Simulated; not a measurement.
Start from AgI in the rock salt structure (space group Fm-3m, No. 225; a = 6.0312 Å; a model cell, its experimental status unchecked).

It is then changed as follows: cell and atoms relaxed at a pressure of 3 GPa.

Levels (PAW): PBE-D3(BJ) (420 eV, spin-orbit coupling left out); HSE06 (420 eV, scalar-relativistic without spin-orbit coupling); PBE+SOC (420 eV, with spin-orbit coupling).

At the geometry relaxed with PBE-D3(BJ), these levels gave the following band gaps, in shuffled order: (a) 0.38 eV, (b) 1.48 eV, (c) 0.14 eV.

Match each gap to its level.

(a) PBE-D3(BJ); (b) HSE06; (c) PBE+SOC.

Single points use the geometry relaxed with PBE-D3(BJ). The hybrid gap comes from the SCF mesh plus the semilocal run's edge points and a few special points and is an upper bound. Differences between runs with and without spin-orbit coupling are approximate. With I present, leaving out spin-orbit coupling can change the band edges. Load acts through the strain it causes; cell and atoms are relaxed under it. No phonon test of stability was made. The base started in Pnma and relaxed to Fm-3m at this level. This is not the structure that AgI has at room temperature and ambient pressure. The zero or small gap of AgI under pressure 3 GPa can change with the level of theory.
